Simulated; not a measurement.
Consider an extra Ca in corundum, charge state +2. At both ends of the step it sits on an Al site, and the Al it displaced sits in the neighbouring void. Calculation: PBE, PAW (plane waves to 420 eV).

120-site cell at the relaxed PBE lattice, the Γ point alone, smearing 0.01 eV, spin-restricted, no finite-size correction. Energies are static. The charge state is imposed; whether it is stable for some Fermi level was not computed. Sites that were not tried may lie lower.

Barriers: single points on a 2×2×2 k-point mesh shifted by half a step along c at the bands' geometries.

The step: several atoms move together, Ca the farthest. Atoms about the jump, Cartesian Å from the middle of the jump, before and after:

```csv
atom,x0,y0,z0,x1,y1,z1
Ca1,0.00,0.00,-0.97,0.00,0.00,0.97
O2,-0.73,-1.49,0.26,-0.92,-1.38,-0.26
O3,1.66,0.11,0.26,1.66,-0.11,-0.26
O4,-0.92,1.38,0.26,-0.73,1.49,-0.26
O5,0.96,-1.40,2.27,0.89,-1.39,2.41
O6,-1.69,-0.13,2.27,-1.65,-0.07,2.41
O7,0.76,-1.46,-2.41,0.73,-1.53,-2.27
O8,-1.65,0.07,-2.41,-1.69,0.13,-2.27
O9,0.73,1.53,2.27,0.76,1.46,2.41
O10,0.89,1.39,-2.41,0.96,1.39,-2.27
Al11,0.00,0.00,1.58,0.00,0.00,3.34
Al12,0.00,0.00,-3.34,0.00,0.00,-1.58
Al13,2.46,-1.38,0.91,2.50,-1.39,0.75
Al14,-2.42,-1.44,0.91,-2.46,-1.47,0.75
Al15,-2.46,1.47,-0.75,-2.42,1.44,-0.91
Al16,-0.04,-2.86,-0.75,-0.03,-2.82,-0.91
Al17,-0.03,2.82,0.91,-0.04,2.86,0.75
Al18,2.50,1.39,-0.75,2.46,1.38,-0.91
O19,1.67,-2.83,-0.02,1.62,-2.86,0.02
O20,-3.29,-0.03,-0.02,-3.29,0.03,0.02
O21,1.62,2.86,-0.02,1.67,2.83,0.02
O22,-1.72,-2.72,2.26,-1.66,-2.64,2.18
O23,-1.50,2.85,2.26,-1.45,2.76,2.18
O24,-1.45,-2.76,-2.18,-1.49,-2.85,-2.26
O25,3.11,0.12,-2.18,3.21,0.13,-2.26
O26,3.21,-0.13,2.26,3.11,-0.12,2.18
O27,-1.66,2.64,-2.18,-1.72,2.72,-2.26
```

Task: Predict the transition state.

Result: 
| atom | x | y | z |
|---|---|---|---|
| Ca1 | -0.01 | 0.00 | 0.00 |
| O2 | -1.01 | -1.73 | 0.00 |
| O3 | 1.99 | 0.00 | 0.00 |
| O4 | -1.01 | 1.73 | 0.00 |
| O5 | 0.90 | -1.40 | 2.22 |
| O6 | -1.68 | -0.10 | 2.22 |
| O7 | 0.74 | -1.50 | -2.22 |
| O8 | -1.68 | 0.09 | -2.22 |
| O9 | 0.74 | 1.49 | 2.22 |
| O10 | 0.90 | 1.40 | -2.22 |
| Al11 | -0.01 | 0.00 | 2.91 |
| Al12 | -0.01 | 0.00 | -2.90 |
| Al13 | 2.50 | -1.41 | 0.84 |
| Al14 | -2.49 | -1.47 | 0.84 |
| Al15 | -2.48 | 1.46 | -0.84 |
| Al16 | -0.05 | -2.88 | -0.84 |
| Al17 | -0.05 | 2.87 | 0.85 |
| Al18 | 2.50 | 1.40 | -0.84 |
| O19 | 1.64 | -2.86 | 0.00 |
| O20 | -3.31 | 0.00 | 0.00 |
| O21 | 1.64 | 2.85 | 0.00 |
| O22 | -1.73 | -2.71 | 2.28 |
| O23 | -1.50 | 2.84 | 2.28 |
| O24 | -1.50 | -2.85 | -2.27 |
| O25 | 3.20 | 0.13 | -2.27 |
| O26 | 3.20 | -0.14 | 2.28 |
| O27 | -1.73 | 2.71 | -2.27 |
It lies 1.12 eV above the start and 1.12 eV above the end. The saddle point's order was not checked, and it lies on a symmetry element of the cell, where a band can be held.
